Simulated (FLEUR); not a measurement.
Worked example: self-consistent single point of KCl (I4mm, 2 atoms in the cell) in FLEUR.

Method of the run: PBE, all-electron FLAPW (FLEUR), scalar-relativistic valence in FLEUR.

The change in words: lattice scaled by 0.98; kpt_div: 3 3 3 → 4 4 4; kpt_gamma: false → true. Reference geometry:
```
KCl
1.0
    0.00000     3.13557     3.13557
    3.13557     0.00000     3.13557
    3.13557     3.13557     0.00000
K Cl
1 1
Direct
  0.00797   0.00797   0.99203
  0.50000   0.50000   0.50000
```

Reference input (self-consistent single point, DFT, PBE, all-electron FLAPW (FLEUR), scalar-relativistic valence): Kmax = 3.8 1/bohr; GmaxXC = 15.2 1/bohr; xcFunctional = pbe; jspins = 1; l_soc = F; mode = hist; fermiSmearingEnergy = 0.00073499 Htr; mesh (inpgen div1-3) = 3 3 3; inpgen gamma flag = false; Gmax = 15.2 1/bohr; numbands = 0; maxIterBroyd = 99. This run's input differs from it in these lines:

```diff
@@ -3,5 +3,5 @@
 &input film=f /
-0.0000000000 5.9253590960 5.9253590960
-5.9253590960 0.0000000000 5.9253590960
-5.9253590960 5.9253590960 0.0000000000
+0.0000000000 5.8068524810 5.8068524810
+5.8068524810 0.0000000000 5.8068524810
+5.8068524810 5.8068524810 0.0000000000
 1.0
@@ -14,3 +14,3 @@
 &comp jspins=1 /
-&kpt div1=3 div2=3 div3=3 /
+&kpt div1=4 div2=4 div3=4 gamma=t /
 &end /
@@ -43,5 +43,5 @@
          <bravaisMatrix>
-            <row-1>    0.0000000000000000     5.9253590960000002     5.9253590960000002</row-1>
-            <row-2>    5.9253590960000002     0.0000000000000000     5.9253590960000002</row-2>
-            <row-3>    5.9253590960000002     5.9253590960000002     0.0000000000000000</row-3>
+            <row-1>    0.0000000000000000     5.8068524810000000     5.8068524810000000</row-1>
+            <row-2>    5.8068524810000000     0.0000000000000000     5.8068524810000000</row-2>
+            <row-3>    5.8068524810000000     5.8068524810000000     0.0000000000000000</row-3>
          </bravaisMatrix>
```

Output, abridged:

```
 Iteration:     1   Distance:       4.56404610 me/bohr^3
 Iteration:     2   Distance:       4.04605429 me/bohr^3
 Iteration:     3   Distance:       1.60811669 me/bohr^3
 Iteration:     4   Distance:       0.92575532 me/bohr^3
 Iteration:     5   Distance:       0.35873248 me/bohr^3
   [... 6 lines left out ...]
 Iteration:    12   Distance:       0.00033287 me/bohr^3
 Iteration:    13   Distance:       0.00003425 me/bohr^3
 Iteration:    14   Distance:       0.00004042 me/bohr^3
 Iteration:    15   Distance:       0.00000546 me/bohr^3
 Reset of history
 Run finished successfully
 Stop message:
   Structural relaxation: new displacements generated

[file out, last iteration]
             iter=     16
[...]
          total density-effective poten   -1.6785045914E+03
          total charge density-energy d   -6.1716512989E+01
 Updated energy parameters for spin:           1
[...]
 fermi energy and band-weighting factors:

[...]
FERMIE:
          first approx. to ef    (T=0)  :   0.003561 htr   (energy of the highest occ. eigenvalue)
          number of occ. states  (T=0)  :        104
          first approx. to seigv (T=0)  :  -5.248196 htr
          sum of weights of occ. states :   8.000000
          sum of semicore charge        :   0.000000 e
FERHIS:  Fermi-Energy by histogram:
          bandgap                     :   0.201482 htr
   [... lines left out ...]
          charge neutrality (T=0)     :   0.000000    (zero if the highest occ. eigenvalue is "entirely" occupied)
 Direct bandgap for spin            1 :   0.20148156131296821       Htr
 ---->    free energy=                     -1063.7710399321 htr
   [... lines left out ...]
      extrapolation for T->0
 ---->    total electron energy=           -1063.7710399321 htr
 ***** TOTAL FORCES ON ATOMS *****
 TOTAL FORCE FOR ATOM TYPE=  1  X=  0.000   Y=  0.000   Z=  0.093
                       FX_TOT= 0.000000 FY_TOT= 0.000000 FZ_TOT=-0.001795
 TOTAL FORCE FOR ATOM TYPE=  2  X=  5.807   Y=  5.807   Z=  5.807
                       FX_TOT= 0.000000 FY_TOT= 0.000000 FZ_TOT= 0.001793
```

The run converged in 15 iterations. FLEUR gives forces in its relaxation mode, with a further iteration, so its stop message speaks of a relaxation. Against the reference run the free energy goes up by 18.5 meV/atom, the largest force goes from 0.072 to 0.092 eV/Å and the gap on the mesh goes from 5.256 to 5.483 eV.

The starting cell has typed, rounded lattice constants, without a prior relaxation at this level. Its lattice was rescaled by up to half a per cent. One atom was moved a little off its site on purpose. For this run, on top of that: lattice scaled by 0.98. Values depend on the basis (sphere radii, cutoffs, local orbitals), which need not be converged.
